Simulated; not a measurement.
Starting structure for a constructed model of the (110) surface of bcc V, a pseudomorphic layer of Si in the host's stacking (bottom of the slab: a bare face, its two planes held).

```yaml
crystal:
  lattice:
    - [2.59563, 0.00000, 0.00000]
    - [-0.86521, 2.44719, 0.00000]
    - [0.00000, 0.00000, 29.00000]
  atoms:
    - { symbol: V, position: [0.50000, 0.50000, 0.27734] }
    - { symbol: V, position: [0.00000, 0.00000, 0.35042] }
    - { symbol: V, position: [0.50000, 0.50000, 0.42350] }
    - { symbol: V, position: [0.00000, 0.00000, 0.49658] }
    - { symbol: V, position: [0.50000, 0.50000, 0.56966] }
    - { symbol: V, position: [0.00000, 0.00000, 0.64274] }
    - { symbol: Si, position: [0.50000, 0.50000, 0.72266] }
```

Computed with PBE (plane waves to 420 eV, PAW).

Slab: 7 atoms, 12.9 Å thick at the start; k 15x15x1, smearing 0.1 eV, dipole-corrected; 2 atoms held, the rest relaxed; held to the start's symmetry, so lower structures may exist; no spin, no spin-orbit, no U. Held atoms (counted from 1): 1, 2.

**Question.** Which atoms move most when this structure relaxes, how far, and what energy is gained?

**Answer.** the energy falls by 0.11 eV. It is one candidate, not shown to be the stable structure of the face. Moves over a fifth of the largest (Å, atoms counted from 1):

```csv
atom,Δx,Δy,Δz
Si7,0.00,0.00,-0.25
```

Path of the relaxation:

```csv
step,E − E_final (eV),largest force component (eV/Å)
1,0.108,0.813
2,0.003,0.119
3,0.000,0.021
4,0.000,0.003
```
